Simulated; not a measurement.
## N on the 1x1 (110) surface of zinc-blende InP (cut with top plane In + P), one in a 2x1 cell, started at the site 'top In'

Level of theory: PBE (plane waves to 420 eV, PAW).

Model: 21-atom slab, 8.9 Å thick at the start under the adsorbate (thin: gaps and levels are the slab's own), 3x4x1 mesh, Fermi-Dirac 0.01 eV, dipole correction, 8 atoms held, the rest relaxed; start symmetry kept, larger cells not searched; spin-polarised, ending with about 2.8 μB a cell, a value that depends on the mesh; orders that need a larger cell were not tried, no spin-orbit, no U, no dispersion correction. The slab shows no gap over 0.04 eV on its mesh. At the end it is bonded to In. In PBE this state lies 3.12 eV over the lowest of the starts that converged ('bridge In-P (span 5.2 Å)', where the adsorbate ended below the top plane of the host).

```yaml
adsorption energy against ½ N2(g): 4.77 eV
work_function_of_the_top_face: 5.63 eV
change_of_the_step_from_the_bottom_to_the_top_vacuum_level_against_the_clean_slab: 0.42 eV
energy_released_by_relaxation: 0.32 eV
height of the binding atom over the mean of the host atoms within 0.3 Å of the top one: 0.630 Å
nearest_host_atoms_of_the_binding_atom: In at 2.25 Å, P at 3.06 Å, P at 3.24 Å
largest_move_of_a_host_atom: 0.38 Å
note: in the relaxation the adsorbate left its starting site by 2.3 Å
cost: around 50 core-minutes (rough)
```

A negative adsorption energy means that the adsorbate is more stable on the surface than in its reference.
